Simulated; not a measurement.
(Al,Ga,In)P alloys, zinc blende start, 16-atom cells

Cells and atoms relaxed. Order is of the mixed sites (negative: more unlike neighbours; 0 is random in a large crystal, but in cells this small random mixing gives about -0.14). Row 2 is a clustered arrangement, row 3 an ordered one, row 4 a random draw, and the others are quasi-random. Enthalpies are against end members in the zinc blende type.

These are PBE (plane waves to 420 eV, PAW) values and carry that method's errors. Spin–orbit coupling is left out; PBE gaps are too small against experiment.

```tsv
site fractions	space group	order in the first shell	volume (Å³/atom)	mixing enthalpy (meV a site of the first mixed sublattice)	PBE gap (eV)
(1) Al 0.250, Ga 0.375, In 0.375	Cm	-0.14	22.85	49	1.02
(2) Al 0.250, Ga 0.375, In 0.375	Cm	-0.08	22.88	62	1.00
(3) Al 0.250, Ga 0.375, In 0.375	F222	-0.27	22.84	50	1.11
(4) Al 0.250, Ga 0.375, In 0.375	R3m	-0.14	22.86	61	1.01
(5) Al 0.250, Ga 0.500, In 0.250	P1	-0.13	22.20	51	1.13
(6) Al 0.500, Ga 0.125, In 0.375	Cm	-0.12	22.84	55	1.22
```
